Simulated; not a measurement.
```
NaI
1.0
    0.00000     3.20124     3.20124
    3.20124     0.00000     3.20124
    3.20124     3.20124     0.00000
Na I
1 1
Direct
  0.00000   0.00000   0.00000
  0.50000   0.50000   0.50000
```

Levels: band masses from PBEsol with spin-orbit coupling, rigid bands; dielectric response and phonons from LDA in a smaller cell, with 3.130 Å in place of the 3.201 Å above.

Task: How strongly do carriers couple to polar optical modes here, and what mobility does that allow at 300 K?

Result: electrons: mass 0.26 mₑ, α = 1.65, about 66 cm²/(V·s) by Feynman's variational polaron with Hellwarth and Biaggio's mobility; holes: mass 1.61 mₑ, α = 4.1, about 2.7 cm²/(V·s) by Feynman's variational polaron with Hellwarth and Biaggio's mobility (ε∞ 3.6, static ε 6.9, LO 22 meV).

Model: isotropic Fröhlich coupling of one parabolic band to one effective longitudinal optical (LO) phonon, from the dielectric constants and phonon modes at the zone centre, chosen so that α equals the sum over the polar modes. Acoustic, nonpolar, intervalley and impurity scattering are left out, and they lower the mobility further; with several valleys or bands the averaged mass is a rough stand-in. Self-trapping is left out too: holes in NaI localise on pairs of iodine ions (V_k centres) and move by hopping, so the hole value describes only a hypothetical untrapped hole. Semilocal functionals tend to overestimate ε∞, which makes α low and the mobility high.
